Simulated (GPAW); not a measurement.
## Convergence series on Ru (double-hcp stacking, not the hcp ground state; P6_3/mmc, 4 atoms in the cell)

```
CELL_PARAMETERS angstrom
      2.66943     0.00000     0.00000
     -1.33471     2.31179     0.00000
      0.00000     0.00000     8.58890
ATOMIC_POSITIONS crystal
  Ru 0.00000 0.00000 0.00000
  Ru 0.00000 0.00000 0.50000
  Ru 0.33333 0.66667 0.25000
  Ru 0.66667 0.33333 0.75000
```

Computed with PBE, GPAW PAW datasets PBE (gpaw-data 1.0.1) (plane waves; GPAW).

The starting cell was generated: these elements placed on a structure prototype, without a prior relaxation; it need not be a known phase or ordering of this composition. Its lattice was rescaled by a random factor within 2.5 % of one. Spin polarisation is off. In the base run, with a pressure of about 13 GPa the cell is away from its equilibrium volume at this level.

Held fixed: mode = pw; ecut = 550 eV; xc = PBE; mesh shift (steps) = 0 0 0; occupations.name = methfessel-paxton; occupations.width = 0.1 eV; occupations.order = 1; nbands = -8; convergence.density = 1e-05 e/electron; convergence.energy = 1e-05 eV/electron; symmetry.symmorphic = false; symmetry.tolerance = 0.0005; maxiter = 100.

ΔF is the free energy per atom less that of the last row (22 22 6). With Gamma alone (1 1 1) the wave functions are real and only half of the plane waves are stored and counted; the cutoff is the same.

| kpts | ΔF (meV/atom) | pressure (GPa) | k-points | plane waves |
|---|---|---|---|---|
| 1 1 1 | -216.4 | 69.80 | 1 | 773 |
| 3 3 1 | 588.3 | 24.12 | 3 | 1561 |
| 4 4 1 | -137.8 | 10.12 | 4 | 1566 |
| 4 4 2 | -21.5 | 12.92 | 8 | 1566 |
| 5 5 2 | -73.6 | 11.14 | 10 | 1565 |
| 7 7 2 | 1.51 | 13.02 | 16 | 1567 |
| 8 8 2 | -27.6 | 12.53 | 20 | 1566 |
| 10 10 3 | 20.3 | 13.14 | 28 | 1566 |
| 11 11 3 | 4.0 | 12.98 | 32 | 1571 |
| 13 13 4 | 7.1 | 12.89 | 63 | 1567 |
| 16 16 5 | 2.6 | 12.86 | 90 | 1568 |
| 19 19 5 | 1.41 | 12.82 | 120 | 1567 |
| 22 22 6 | 0.00 | 12.84 | 208 | 1571 |

Pressure within 0.5 GPa of the last row: from kpts = 7 7 2 on; the one before it is off by 1.7 GPa. The value it settles on is 12.8 GPa at this level of theory and with the other settings as held.

Energy within 5 meV/atom of the last row: from kpts = 16 16 5 on; the one before it is off by 7.1 meV/atom.
